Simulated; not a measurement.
The band gap in a series of structures.

Cell A: MnS (distorted rock salt, R-3m), 4 atoms in the cell; spin state with r2SCAN: moments up on 1 and down on 1 atoms, net moment 0.0 μB a cell, k-point mesh 10×10×10 on the run's own vectors.
```
CELL_PARAMETERS angstrom
     -1.83074     3.17094     0.00000
     -3.66148     0.00000     0.00000
     -1.83074     1.05698     5.94450
ATOMIC_POSITIONS crystal
  Mn 0.00000 0.00000 0.00000
  S  0.75000 0.75000 0.75000
  Mn 0.50000 0.50000 0.50000
  S  0.25000 0.25000 0.25000
```
Directions of the spins with r2SCAN, in the order of the atoms (0 for none): + 0 - 0.

Cell B: MnS (I-4m2), 4 atoms in the cell; this is a cell whose start was taken from, or built on, an entry of a structure database, and that this text hasn't matched to a measured one; spin state with r2SCAN: moments up on 1 and down on 1 atoms, net moment 0.0 μB a cell, k-point mesh 10×10×8 on the run's own vectors.
```
CELL_PARAMETERS angstrom
      3.94650     0.00000     0.00000
      0.00000     3.94650     0.00000
      0.00000     0.00000     5.46772
ATOMIC_POSITIONS crystal
  Mn 0.00000 0.00000 0.00000
  S  0.50000 0.00000 0.75000
  Mn 0.50000 0.50000 0.50000
  S  0.00000 0.50000 0.25000
```
Directions of the spins with r2SCAN, in the order of the atoms (0 for none): + 0 - 0.

Cell C: MnS (wurtzite, P6₃mc), 4 atoms in the cell; spin state with r2SCAN: moments up on 1 and down on 1 atoms, net moment 0.0 μB a cell, k-point mesh 12×12×6 on the run's own vectors.
```xyz
4
Lattice="3.9715 0.0000 0.0000 -1.9858 3.4394 0.0000 0.0000 0.0000 6.3672" Properties=species:S:1:pos:R:3 pbc="T T T"
Mn     0.0000     2.2930     0.0384
Mn     1.9858     1.1465     3.2220
S      0.0000     2.2930     2.4129
S      1.9858     1.1465     5.5965
```
Directions of the spins with r2SCAN, in the order of the atoms (0 for none): + - 0 0.

All numbers come from an electronic-structure code, plane waves with PAW, the program's default PAW set, cutoff 500 eV. The structures are at rest with r2SCAN. Neutral cells; Fermi-Dirac smearing of at most 0.05 eV in the solids, energies taken to zero width. No Hubbard U is applied. Spin states are those reached from the starting moments, not proven ground states. A dispersion term ran beside these levels; it doesn't touch the electrons. Gaps are highest filled to lowest empty Kohn-Sham level on the run's k-point mesh, states of defects and surfaces included; edges off the mesh make the true gap smaller, and under 0.08 eV counts as none; a gap is called direct where the least direct separation is within 0.02 eV of it.

Question: Predict the band gap (eV) of each cell with r2SCAN.

Answer: 
```csv
system,r2SCAN
A,1.70
B,2.15
C,1.75
```

With r2SCAN the value is lowest for A and highest for B.
